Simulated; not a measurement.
Step by step: energy of one form of ScAl3N4 over another

Consider the energy of one form of ScAl3N4 over another. The value is E(A) − E(B), in meV per atom.

A: ScAl3N4 (P-6m2), 8 atoms in the cell; this is a structure built by hand that this text hasn't matched to a measured one.
```xyz
8
Lattice="3.4562 0.0000 0.0000 -1.7281 2.9932 0.0000 0.0000 0.0000 8.4497" Properties=species:S:1:pos:R:3 pbc="T T T"
Al     1.7281     0.9977     6.4269
Al     0.0000     0.0000     0.0000
N      1.7281     0.9977     0.0000
N      0.0000     0.0000     2.0030
Al     1.7281     0.9977     2.0228
Sc     0.0000     0.0000     4.2249
N      1.7281     0.9977     4.2249
N      0.0000     0.0000     6.4467
```

B: ScAl3N4 (P3m1), 8 atoms in the cell; this is a structure built by hand that this text hasn't matched to a measured one.
```yaml
crystal:
  lattice:
    - [3.21759, 0.00000, 0.00000]
    - [-1.60880, 2.78652, 0.00000]
    - [0.00000, 0.00000, 10.33480]
  atoms:
    - { symbol: Al, position: [0.00000, 0.00000, 0.01175] }
    - { symbol: Al, position: [0.33333, 0.66667, 0.25017] }
    - { symbol: N, position: [0.00000, 0.00000, 0.19707] }
    - { symbol: N, position: [0.33333, 0.66667, 0.43569] }
    - { symbol: Al, position: [0.00000, 0.00000, 0.48885] }
    - { symbol: Sc, position: [0.33333, 0.66667, 0.74728] }
    - { symbol: N, position: [0.00000, 0.00000, 0.67261] }
    - { symbol: N, position: [0.33333, 0.66667, 0.95657] }
```

Setting: static, neutral cells (PAW) whose structures rest at the PBE level. The program runs with its default PAW set. A dispersion term (D3(BJ), or D4 for r2SCAN) was computed beside these levels and is taken off wherever the name lacks it. No phonons were computed, so the higher form may be unstable once its symmetry is let go.

Total energies of the cells in eV, at zero smearing width. They compare only within one column; the weights balance every element.

| cell | atoms | weight | PBE |
|---|---|---|---|
| A: ScAl3N4 (P-6m2) | 8 | +1 | -5294.74516 |
| B: ScAl3N4 (P3m1) | 8 | −1 | -5295.30798 |

PBE: (-5294.74516) − (-5295.30798) = 0.563 eV; dividing by 8 atoms gives 70 meV/atom.

What follows from the PBE value: Against the thermal energy at 300 K, k_BT = 25.9 meV, the difference of 70.4 meV per atom is 2.7 k_BT. To turn the order at 1000 K, where k_BT = 86.2 meV, the higher one would need 0.82 k_B per atom more entropy.
